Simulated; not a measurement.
Si (P6₃/mmc, No. 194, 4 atoms in the cell; start mp-165; another form than the element's usual one), treated with G0W0@PBEsol+SOC (unnamed code hard PAW, contour deformation, complete-basis limit, spin–orbit shift from PBEsol).

Run with largest k mesh 12×12×4 (not extrapolated in the mesh).

Cell (relaxed with PBEsol):

Space group P6₃/mmc (No. 194); a = 3.8297 Å, b = 3.8297 Å, c = 6.3161 Å, α = 90.00°, β = 90.00°, γ = 120.00°

```
atom  site  symmetry       x       y       z
----  ----  --------  ------  ------  ------
Si      4f       3m.  0.3333  0.6667  0.0626
```

Question: What does this level give for the band gap?

Answer: 
* **band gap**: 0.93 eV

Note: spin–orbit coupling enters as the shift of the gap found with a semilocal functional.

The computed numbers hold no vibrational or temperature effects.

A start named mp-… is a Materials Project structure, which need not be a measured phase.
